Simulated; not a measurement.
The structure below was relaxed with Kohn–Sham DFT with the PBE-D3(BJ) functional, run with PAW and 420 eV plane waves, no spin-orbit coupling, earlier PAW set.

```
Pb2W
1.0
    3.13158     0.00000     0.00000
   -1.56579     2.71203     0.00000
    0.00000     0.00000    16.96514
W Pb
2 4
Direct
  0.33333   0.66667   0.25000
  0.66667   0.33333   0.75000
  0.33333   0.66667   0.60461
  0.66667   0.33333   0.10461
  0.66667   0.33333   0.39539
  0.33333   0.66667   0.89539
```

### Question
Find the space group and the Wyckoff positions.

### Answer
Space group P6₃/mmc (No. 194); a = b = 3.132 Å, c = 16.965 Å, α = β = 90.00°, γ = 120.00°

| atom | site | symmetry | x | y | z |
|---|---|---|---|---|---|
| W | 2c | -6m2 | 0.3333 | 0.6667 | 0.2500 |
| Pb | 4f | 3m. | 0.6667 | 0.3333 | 0.1046 |

No phonon test of stability was made. The final runs are not spin-polarised. The cell was made from WS2 by this change: S → Pb; the result is a hypothetical phase, not in the database extracts checked. Pb2W changed shape or symmetry markedly on relaxing and may have left the parent's structure type.
